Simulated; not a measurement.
**One base run on Al2O3 (R-3c, 10 atoms in the cell) and variants with one or two settings moved**

```
CELL_PARAMETERS angstrom
      2.42150     1.39805     4.40662
     -2.42150     1.39805     4.40662
      0.00000    -2.79610     4.40662
ATOMIC_POSITIONS crystal
  Al 0.14790 0.14790 0.14790
  Al 0.85210 0.85210 0.85210
  Al 0.35210 0.35210 0.35210
  Al 0.64790 0.64790 0.64790
  O  0.94386 0.55614 0.25000
  O  0.05614 0.44386 0.75000
  O  0.25000 0.94386 0.55614
  O  0.75000 0.05614 0.44386
  O  0.55614 0.25000 0.94386
  O  0.44386 0.75000 0.05614
```

Base run A: PBE0, PAW files made with PBE, self-consistent single point.

Its settings: basis.ecutwfc = 420 eV; kpoints.mp_grid.grid = 4 4 4; hamiltonian.xc = pbe0; hamiltonian.pseudopotentials = {kind: paw} (the program's default PAW files); scf.occupations.method = fixed.

The starting cell comes from a database of computed structures (which also holds hypothetical and non-ambient phases and stackings), without a prior relaxation at this level. Its lattice was rescaled by a random factor within 2.5 % of one. In the base run, with a pressure of about -13 GPa the cell is away from its equilibrium volume at this level. The program's pressure includes its estimate of the finite-basis (Pulay) stress.

ΔF is the free energy per atom less that of run A. A dash stands where there is no value to compare (another energy zero or no entropy term, no result, no spin, no clean gap, or a mesh too coarse for one). Absolute energies have different zeros for different potentials, functionals, Hubbard and dispersion terms and are not compared across them.

The gap on the mesh is taken only from the k-points computed. The default mesh here holds Γ, where the conduction band of corundum has its minimum; the shifted mesh of run D leaves Γ out.

Runs:
- B: hamiltonian.xc: pbe0 → pbe [PBE]
- C: hamiltonian.xc: pbe0 → hse06 [HSE06]
- D: kpoints.mp_grid.shift: default → 0 0 0.5
- E: scf.convergence.dr2_threshold: default (1e-07 eV) → 1e-05 eV
- F: scf.mixing.algorithm: default (the program chose MSR1) → broyden
- G: scf.mixing.algorithm: default (the program chose MSR1) → anderson; scf.mixing.beta: default → 0.7
- H: scf.self_checks: default → high

```csv
run,ΔF (meV/atom),pressure (GPa),largest force (eV/Å),gap on the mesh (eV),k-points
A,0.00,-13.10,0.059,8.154,13
B,–,-4.85,0.018,5.593,13
C,–,-13.10,0.063,7.408,13
D,0.01,-13.11,0.059,8.573,20
E,0.00,-13.10,0.059,8.154,13
F,0.00,-13.10,0.058,8.154,13
G,0.00,-13.11,0.058,8.154,13
H,0.00,-13.10,0.059,8.154,13
```

Run D against A: The free energy hardly moves (within 1 meV/atom), the pressure hardly changes (-13.10 to -13.11 GPa), the largest force stays at 0.059 eV/Å and the gap on the mesh goes from 8.154 to 8.573 eV, since the shifted mesh misses the band edge at Γ; the crystal's gap itself has not changed.

Run C against A: The pressure stays at -13.10 GPa, the largest force goes from 0.059 to 0.063 eV/Å and the gap on the mesh goes from 8.154 to 7.408 eV.

Keys are those of the program.
